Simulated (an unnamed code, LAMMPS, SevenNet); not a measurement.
**Equilibrium lattice constant a of antifluorite K₂O: levels of theory against measurement**

Reference value: 6.440 Å (measured, temperature not stated, not corrected to a static lattice; as tabulated in Syrotyuk et al. (2015), arXiv:1510.06546).

### Question
What do ionic model bush1994, SevenNet-l3i5, LDA, PBE, r²SCAN give, and how far is each from the reference?

### Answer

```json
[
 {"level (code)": "ionic model bush1994 (shell model, LAMMPS)", "value (Å)": "6.436", "difference (%)": "-0.06"},
 {"level (code)": "SevenNet-l3i5 (SevenNet)", "value (Å)": "6.483", "difference (%)": "+0.67"},
 {"level (code)": "LDA (unnamed code)", "value (Å)": "6.182", "difference (%)": "-4.01"},
 {"level (code)": "PBE (unnamed code)", "value (Å)": "6.478", "difference (%)": "+0.59"},
 {"level (code)": "r²SCAN (unnamed code)", "value (Å)": "6.364", "difference (%)": "-1.18"}
]
```

Leaving aside ionic model bush1994, which can be fitted to such values or carry a doubt: The reference's temperature isn't stated, so close values are not ranked against it. Off by more than 1.25 % (a bound picked here): LDA (-4.01 %). All levels were run on the same antifluorite structure, and LDA's short lattice constant is its usual overbinding.

The reference has no zero-point or thermal correction, while the calculations are for a static lattice, so the differences are not the levels' errors alone. A static lattice is as a rule a little smaller than the measured one.  Cutoffs differ between the levels. The unnamed code's density-functional and Hartree–Fock values are scalar-relativistic unless marked +SOC, with PAW data made under PBE.

Empirical potentials (ionic model bush1994) are fitted to chosen data, which need not cover the solid at hand: agreement can be built in, and what lay outside the fit can be far off. Machine-learned potentials (SevenNet-l3i5) are trained on DFT data, which may include these solids.

Differences are worked out from the printed values.

The unnamed code is an electronic-structure program.
